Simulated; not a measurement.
Consider a periodic stack without vacuum, rock-salt NbN (1 1 1) on wurtzite GaN (1 0 0) (film strained to the substrate, started from cuts of the bulks and a machine-learned relaxation; slabs Ga10N10 and N8Nb8, which can lie off the formulas): substrate slab Ga10N10, film N8Nb8, surface cells [[0, 1], [-1, 0]] and [[-1, 2], [-1, 0]], film strained by -3.2 and +2.9 %, outermost planes GaN/GaN and N/Nb as cut, which need not be the usual terminations and can put a slab off its formula. Its start:

```yaml
crystal:
  lattice:
    - [5.24315, -0.00003, 0.06518]
    - [0.00035, 3.21831, -0.03349]
    - [2.50041, -1.33506, 25.18071]
  atoms:
    - { symbol: Ga, position: [0.46622, 0.37505, 0.08190] }
    - { symbol: Ga, position: [0.96700, 0.85419, 0.04030] }
    - { symbol: N, position: [0.84111, 0.37542, 0.08248] }
    - { symbol: N, position: [0.36236, 0.85676, 0.04504] }
    - { symbol: Ga, position: [0.40797, 0.93067, 0.19271] }
    - { symbol: Ga, position: [0.92667, 0.41212, 0.15558] }
    - { symbol: N, position: [0.78383, 0.93068, 0.19298] }
    - { symbol: N, position: [0.30264, 0.41242, 0.15607] }
    - { symbol: Ga, position: [0.35090, 0.48632, 0.30399] }
    - { symbol: Ga, position: [0.87093, 0.96746, 0.26614] }
    - { symbol: N, position: [0.72777, 0.48596, 0.30339] }
    - { symbol: N, position: [0.24713, 0.96806, 0.26731] }
    - { symbol: Ga, position: [0.29091, 0.04219, 0.41584] }
    - { symbol: Ga, position: [0.81276, 0.52305, 0.37663] }
    - { symbol: N, position: [0.66849, 0.04129, 0.41326] }
    - { symbol: N, position: [0.18837, 0.52378, 0.37878] }
    - { symbol: Ga, position: [0.22883, 0.59624, 0.52652] }
    - { symbol: Ga, position: [0.75661, 0.07639, 0.48644] }
    - { symbol: N, position: [0.60930, 0.59406, 0.52144] }
    - { symbol: N, position: [0.12698, 0.07881, 0.49131] }
    - { symbol: N, position: [0.78529, 0.14098, 0.60889] }
    - { symbol: N, position: [0.22087, 0.63713, 0.60514] }
    - { symbol: N, position: [0.39340, 0.18591, 0.70253] }
    - { symbol: N, position: [0.86501, 0.68528, 0.70351] }
    - { symbol: N, position: [0.99818, 0.23708, 0.80696] }
    - { symbol: N, position: [0.50997, 0.73670, 0.80619] }
    - { symbol: N, position: [0.60266, 0.28844, 0.91023] }
    - { symbol: N, position: [0.14851, 0.78649, 0.90672] }
    - { symbol: Nb, position: [0.59611, 0.63779, 0.60288] }
    - { symbol: Nb, position: [0.07753, 0.16269, 0.66081] }
    - { symbol: Nb, position: [0.19933, 0.71023, 0.75218] }
    - { symbol: Nb, position: [0.68023, 0.20831, 0.74927] }
    - { symbol: Nb, position: [0.81685, 0.76262, 0.85812] }
    - { symbol: Nb, position: [0.31945, 0.26138, 0.85638] }
    - { symbol: Nb, position: [0.42432, 0.81604, 0.96430] }
    - { symbol: Nb, position: [0.94559, 0.30586, 0.94515] }
```

The start was prepared with a machine-learned potential and then five earlier steps of this same relaxation, so it already lies near the result, which is one local minimum, with the in-plane cell held and forces under 0.04 eV/Å; the film can end far from its bulk form.

Method: PBE (plane waves to 420 eV, PAW). No spin–orbit coupling; the runs are not spin-polarised; PBE gaps are too small against experiment. Its k-point mesh 6×10×1, Fermi–Dirac width 0.05 eV.

### Question
Predict the relaxed interface.

### Answer
| Quantity | Result |
|---|---|
| interface area | 16.9 Å² |
| period | 25.16 Å |
| heights between the nearest atoms of the two slabs at the two interfaces | 1.90 and 1.92 Å |
| Ga–Nb contacts across the interfaces within 1.22 times the sum of covalent radii | 8, mean 3.15 Å |
| N–Nb contacts across the interfaces within 1.22 times the sum of covalent radii | 2, mean 2.05 Å |
| Ga–N contacts across the interfaces within 1.22 times the sum of covalent radii | 1, mean 1.99 Å |
| estimate of the barrier | withheld, since the two interfaces are unlike |
| slope of the mean potential energy in the substrate | -7.8 MV/cm × e |
